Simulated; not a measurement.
ZnTe under load (space group I-4m2), r2SCAN with spin-orbit coupling, rigid bands run with an electronic-structure code. Condition of this run: uniaxial stress zz = -2 GPa (compression positive) (the target of the relaxation). Band gap 1.35 eV, N_c = 9.30e17 cm⁻³ and N_v = 4.32e18 cm⁻³ at 300 K, conductivity masses along y (a = (0.00, 3.01, 3.19) Å; b = (3.01, 0.00, 3.19) Å; c = (3.01, 3.01, 0.00) Å) of 0.115 mₑ (electrons) and 0.301 mₑ (holes). Take k_BT = 0.02585 eV.

Problem. What built-in voltage has an abrupt junction with N_A = 1e17 and N_D = 1e17 cm⁻³, all dopants ionised?

Solution. V_bi = E_g/e − (k_BT/e) ln(N_c N_v/(N_A N_D)) = 1.35 − 0.02585 × 6.00 = 1.19 V, for the computed gap.

Problem. A film of it is 3 nm thick, with its normal along the direction named. Estimate the confinement energies in an infinite well.

Solution. ħ²π²/(2m t²) = 0.376 eV·nm²/(m/mₑ × t²) gives 363 meV for electrons and 139 meV for holes, so the gap would widen to about 1.85 eV. Finite barriers and nonparabolic bands lower this, and with several valleys or bands the heaviest mass along the normal sets the lowest level, not this average.

Problem. What thermal injection velocity √(2k_BT/πm) limits a ballistic channel along the direction named?

Solution. 1.59e7 cm/s for electrons and 9.81e6 cm/s for holes, a ratio of √(m_h/m_e) = 1.62, for dilute carriers.

Rigid bands with the computed gap; masses take one relaxation time for all states.
